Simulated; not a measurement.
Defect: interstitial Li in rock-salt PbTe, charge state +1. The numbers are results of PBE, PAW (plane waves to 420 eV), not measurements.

Settings: 64 host sites, the relaxed PBE lattice, one k-point at (0.250, 0.250, 0.250), smearing 0.01 eV, spin-restricted, no image-charge correction. No zero-point or tunnelling terms. Spin-orbit coupling is left out. The charge state is imposed; whether it is stable for some Fermi level was not computed. Sites that were not tried may lie lower.

Barriers: single points on a 2×2×2 k-point mesh shifted by half a step at the bands' geometries.

The only route run: Li moves alone to another site; the atom moves 3.28 Å along (0.00, 0.00, -0.50) of the unit cell; the moving atom starts with neighbours 3 Pb at 3.12, Pb at 3.13; 3 Te at 2.79, Te at 2.82 Å and ends with 3 Pb at 3.12, Pb at 3.13; 3 Te at 2.79, Te at 2.82 Å. Its barrier is 0.71 eV. The saddle point's order was not checked, and it lies on a symmetry element of the cell, where a band can be held. The defect has 6 equivalent sites to jump to, 3.28 Å away. Attempt frequency: take 10 THz as a typical guess.

PbTe melts at about 1200 K, so an estimate there is the upper limit for the solid. Estimate the defect's diffusion coefficient in the crystal at 1200 K, how far it wanders in 1 h, and how much an error of 0.1 eV in the barrier would matter.

kT = 0.1034 eV, so each jump happens at Γ = ν exp(−E/kT) = 1.0e13 × exp(−6.87) ≈ 1.0e+10 s⁻¹. For uncorrelated jumps in a cubic host D = z λ² Γ / 6 = 6 × (3.28 Å)² × 1.0e+10 / 6 ≈ 1.1e-05 cm²/s. The root-mean-square distance is √(6Dt) ≈ 0.5 cm. An error of 0.1 eV changes D by a factor exp(0.1/kT) ≈ 2.6, and the distance by its square root. This is the isolated defect's own diffusivity; trapping, its concentration and zero-point motion are left out.
